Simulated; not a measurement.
Start of a relaxation of epsilon TaN (0 0 1) on 4H silicon carbide (0 0 1) (film strained to the substrate, started from cuts of the bulks and a machine-learned relaxation; slabs Si24C24 and Ta11N9, which can lie off the formulas), prepared with a machine-learned potential:

```yaml
crystal:
  lattice:
    - [5.35912, 0.00000, -0.00873]
    - [2.67956, 4.64113, -0.00437]
    - [0.17159, -0.12901, 30.63530]
  atoms:
    - { symbol: Si, position: [0.66277, 0.68611, 0.04208] }
    - { symbol: Si, position: [0.32729, 0.35023, 0.04866] }
    - { symbol: Si, position: [0.99691, 0.01542, 0.04880] }
    - { symbol: Si, position: [0.65516, 0.67950, 0.21240] }
    - { symbol: Si, position: [0.32182, 0.34635, 0.21209] }
    - { symbol: Si, position: [0.98873, 0.01285, 0.21208] }
    - { symbol: Si, position: [0.65902, 0.35328, 0.12939] }
    - { symbol: Si, position: [0.33100, 0.00869, 0.12937] }
    - { symbol: Si, position: [0.98729, 0.68040, 0.12938] }
    - { symbol: Si, position: [0.98452, 0.34429, 0.29502] }
    - { symbol: Si, position: [0.65102, 0.01145, 0.29502] }
    - { symbol: Si, position: [0.31751, 0.67780, 0.29502] }
    - { symbol: C, position: [0.66000, 0.68145, 0.10514] }
    - { symbol: C, position: [0.32711, 0.34703, 0.10952] }
    - { symbol: C, position: [0.99269, 0.01410, 0.10960] }
    - { symbol: C, position: [0.65187, 0.67750, 0.27421] }
    - { symbol: C, position: [0.31846, 0.34411, 0.27395] }
    - { symbol: C, position: [0.98522, 0.01073, 0.27395] }
    - { symbol: C, position: [0.65612, 0.34728, 0.19129] }
    - { symbol: C, position: [0.32427, 0.01143, 0.19124] }
    - { symbol: C, position: [0.98800, 0.67944, 0.19123] }
    - { symbol: C, position: [0.00513, 0.34224, 0.02233] }
    - { symbol: C, position: [0.66360, 0.03024, 0.02122] }
    - { symbol: C, position: [0.32146, 0.68477, 0.02215] }
    - { symbol: Si, position: [0.64816, 0.67964, 0.37766] }
    - { symbol: Si, position: [0.31481, 0.34629, 0.37762] }
    - { symbol: Si, position: [0.98152, 0.01292, 0.37761] }
    - { symbol: Si, position: [0.64899, 0.69533, 0.54176] }
    - { symbol: Si, position: [0.31576, 0.36173, 0.54258] }
    - { symbol: Si, position: [0.98231, 0.02874, 0.54268] }
    - { symbol: Si, position: [0.64800, 0.35249, 0.46028] }
    - { symbol: Si, position: [0.31427, 0.01970, 0.46025] }
    - { symbol: Si, position: [0.98181, 0.68606, 0.46027] }
    - { symbol: Si, position: [0.97836, 0.37767, 0.62501] }
    - { symbol: Si, position: [0.65179, 0.02866, 0.62506] }
    - { symbol: Si, position: [0.32352, 0.70362, 0.62474] }
    - { symbol: C, position: [0.64848, 0.68506, 0.43966] }
    - { symbol: C, position: [0.31517, 0.35165, 0.43957] }
    - { symbol: C, position: [0.98166, 0.01844, 0.43956] }
    - { symbol: C, position: [0.65108, 0.70172, 0.60347] }
    - { symbol: C, position: [0.31850, 0.36836, 0.60564] }
    - { symbol: C, position: [0.98431, 0.03631, 0.60575] }
    - { symbol: C, position: [0.64947, 0.35953, 0.52262] }
    - { symbol: C, position: [0.31465, 0.02873, 0.52257] }
    - { symbol: C, position: [0.98414, 0.69426, 0.52258] }
    - { symbol: C, position: [0.98212, 0.34561, 0.35696] }
    - { symbol: C, position: [0.64881, 0.01228, 0.35696] }
    - { symbol: C, position: [0.31550, 0.67889, 0.35695] }
    - { symbol: Ta, position: [0.66699, 0.72208, 0.73195] }
    - { symbol: Ta, position: [0.98485, 0.04248, 0.68766] }
    - { symbol: Ta, position: [0.32052, 0.37345, 0.68763] }
    - { symbol: N, position: [0.25975, 0.10906, 0.73246] }
    - { symbol: N, position: [0.06053, 0.71395, 0.73341] }
    - { symbol: N, position: [0.65647, 0.32547, 0.73204] }
    - { symbol: Ta, position: [0.67011, 0.73017, 0.82545] }
    - { symbol: Ta, position: [0.99357, 0.05465, 0.78037] }
    - { symbol: Ta, position: [0.33135, 0.38483, 0.78031] }
    - { symbol: N, position: [0.26331, 0.12359, 0.82674] }
    - { symbol: N, position: [0.07014, 0.72155, 0.82718] }
    - { symbol: N, position: [0.66500, 0.32682, 0.82708] }
    - { symbol: Ta, position: [0.67036, 0.74789, 0.91769] }
    - { symbol: Ta, position: [0.00493, 0.05475, 0.87391] }
    - { symbol: Ta, position: [0.33242, 0.38980, 0.87386] }
    - { symbol: N, position: [0.26789, 0.11860, 0.92351] }
    - { symbol: N, position: [0.07106, 0.71793, 0.92346] }
    - { symbol: N, position: [0.66924, 0.33511, 0.92151] }
    - { symbol: Ta, position: [0.98042, 0.06187, 0.96728] }
    - { symbol: Ta, position: [0.35851, 0.37345, 0.96716] }
```

Method: PBE (plane waves to 420 eV, PAW). No spin–orbit coupling; the runs are not spin-polarised. Its k-point mesh 6×6×1, Fermi–Dirac width 0.05 eV.

Held fixed: cell quantities a, b, gamma; free forces relaxed under 0.04 eV/Å.

### Question
What does it relax into, and how much energy is released?

### Answer
The energy falls by 1.147 eV, and the end has space group P1.

```yaml
crystal:
  lattice:
    - [5.35909, 0.00001, -0.01955]
    - [2.67957, 4.64113, -0.00087]
    - [0.11002, -0.07023, 30.81016]
  atoms:
    - { symbol: Si, position: [0.65725, 0.69477, 0.04177] }
    - { symbol: Si, position: [0.32383, 0.36120, 0.05079] }
    - { symbol: Si, position: [0.99064, 0.02786, 0.05078] }
    - { symbol: Si, position: [0.65670, 0.69414, 0.21280] }
    - { symbol: Si, position: [0.32338, 0.36083, 0.21226] }
    - { symbol: Si, position: [0.99002, 0.02752, 0.21226] }
    - { symbol: Si, position: [0.65708, 0.36571, 0.13024] }
    - { symbol: Si, position: [0.32851, 0.02283, 0.13026] }
    - { symbol: Si, position: [0.98558, 0.69427, 0.13025] }
    - { symbol: Si, position: [0.98991, 0.36085, 0.29465] }
    - { symbol: Si, position: [0.65642, 0.02780, 0.29465] }
    - { symbol: Si, position: [0.32293, 0.69434, 0.29465] }
    - { symbol: C, position: [0.65708, 0.69436, 0.10714] }
    - { symbol: C, position: [0.32373, 0.36097, 0.11132] }
    - { symbol: C, position: [0.99047, 0.02760, 0.11132] }
    - { symbol: C, position: [0.65647, 0.69426, 0.27439] }
    - { symbol: C, position: [0.32314, 0.36093, 0.27410] }
    - { symbol: C, position: [0.98978, 0.02761, 0.27410] }
    - { symbol: C, position: [0.65674, 0.36254, 0.19222] }
    - { symbol: C, position: [0.32514, 0.02575, 0.19223] }
    - { symbol: C, position: [0.98835, 0.69415, 0.19223] }
    - { symbol: C, position: [0.00591, 0.34615, 0.02498] }
    - { symbol: C, position: [0.65726, 0.04360, 0.02497] }
    - { symbol: C, position: [0.30858, 0.69480, 0.02501] }
    - { symbol: Si, position: [0.65622, 0.69485, 0.37686] }
    - { symbol: Si, position: [0.32289, 0.36150, 0.37678] }
    - { symbol: Si, position: [0.98955, 0.02818, 0.37678] }
    - { symbol: Si, position: [0.65625, 0.69664, 0.54046] }
    - { symbol: Si, position: [0.32289, 0.36334, 0.54150] }
    - { symbol: Si, position: [0.98960, 0.02995, 0.54151] }
    - { symbol: Si, position: [0.65618, 0.36150, 0.45904] }
    - { symbol: Si, position: [0.32200, 0.02982, 0.45904] }
    - { symbol: Si, position: [0.99035, 0.69565, 0.45904] }
    - { symbol: Si, position: [0.97978, 0.37436, 0.62361] }
    - { symbol: Si, position: [0.65641, 0.02102, 0.62361] }
    - { symbol: Si, position: [0.33315, 0.69768, 0.62363] }
    - { symbol: C, position: [0.65617, 0.69551, 0.43874] }
    - { symbol: C, position: [0.32285, 0.36215, 0.43849] }
    - { symbol: C, position: [0.98949, 0.02884, 0.43848] }
    - { symbol: C, position: [0.65642, 0.69756, 0.60116] }
    - { symbol: C, position: [0.32309, 0.36429, 0.60354] }
    - { symbol: C, position: [0.98975, 0.03090, 0.60355] }
    - { symbol: C, position: [0.65625, 0.36191, 0.52102] }
    - { symbol: C, position: [0.32166, 0.03111, 0.52102] }
    - { symbol: C, position: [0.99081, 0.69652, 0.52102] }
    - { symbol: C, position: [0.98961, 0.36137, 0.35659] }
    - { symbol: C, position: [0.65624, 0.02810, 0.35659] }
    - { symbol: C, position: [0.32287, 0.69474, 0.35659] }
    - { symbol: Ta, position: [0.65694, 0.69852, 0.73302] }
    - { symbol: Ta, position: [0.98973, 0.03169, 0.68707] }
    - { symbol: Ta, position: [0.32352, 0.36435, 0.68707] }
    - { symbol: N, position: [0.27157, 0.08373, 0.73397] }
    - { symbol: N, position: [0.04219, 0.69840, 0.73400] }
    - { symbol: N, position: [0.65690, 0.31326, 0.73399] }
    - { symbol: Ta, position: [0.65712, 0.69868, 0.82689] }
    - { symbol: Ta, position: [0.99032, 0.03200, 0.78051] }
    - { symbol: Ta, position: [0.32379, 0.36529, 0.78051] }
    - { symbol: N, position: [0.26731, 0.08847, 0.82737] }
    - { symbol: N, position: [0.04699, 0.69862, 0.82738] }
    - { symbol: N, position: [0.65715, 0.30886, 0.82739] }
    - { symbol: Ta, position: [0.65729, 0.69840, 0.91906] }
    - { symbol: Ta, position: [0.99071, 0.03164, 0.87493] }
    - { symbol: Ta, position: [0.32387, 0.36505, 0.87492] }
    - { symbol: N, position: [0.27299, 0.08219, 0.92075] }
    - { symbol: N, position: [0.04163, 0.69777, 0.92076] }
    - { symbol: N, position: [0.65740, 0.31430, 0.92080] }
    - { symbol: Ta, position: [0.99016, 0.03071, 0.96762] }
    - { symbol: Ta, position: [0.32462, 0.36357, 0.96761] }
```
